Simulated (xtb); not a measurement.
xtb 6.7.1, GFN2-xTB: Ta(Br)2(SH)3 ([SH][Ta]([SH])([SH])([Br])[Br]), 9 atoms. The geometry is a generated start, not checked to be a minimum at this level.

```yaml
method: GFN2-xTB
"--acc": 1 (default)
"--etemp (K)": 300 (default)
detailed input (--input): "none: ANC optimiser, Lindh (1995) Hessian, microcycle=20, maxdispl=1.0, hlow=0.01 (default)"
basis_functions: 63
valence_electrons: 40
```

```xyz
9

Ta     0.3105     0.2816     0.3310
Br     1.8604     0.2193     2.3133
Br    -0.1011     2.6954     0.6957
S     -1.2040    -1.4007     1.2277
H     -2.0890    -0.6205     1.8403
S      2.2804    -0.3133    -0.9607
H      1.7697    -0.6382    -2.1410
S     -0.8909     0.2541    -1.8161
H     -1.9360    -0.4776    -1.4902
```

Charge 0 and multiplicity 1 are set for this test and not shown to be the ground state.

The structure is relaxed from this start with --opt LEVEL for the levels crude, sloppy, loose, lax, normal, tight, vtight, extreme, once each. Up to the end of the extreme run atoms move by at most 1.0 Å along an axis.

Q: Choose the cheapest level whose final energy lies within 5 meV of that of extreme.

A: lax: 27 cycles against 40, ending 1.1 meV above. From normal on the energy settles, but the final gradient norm stays near 0.073 eV/Å, so even the extreme run is not shown to end at a minimum.

```
level    cycles  energy above the extreme run (meV)  gradient norm (eV/Å)
-------  ------  ----------------------------------  --------------------
crude         1                                 180                  0.18
sloppy        1                                 180                  0.18
loose         1                                 180                  0.18
lax          27                                 1.1                 0.062
normal       33                               0.087                 0.073
tight        35                               0.019                 0.073
vtight       38                          under 0.01                 0.073
extreme      40                                   —                 0.072
```
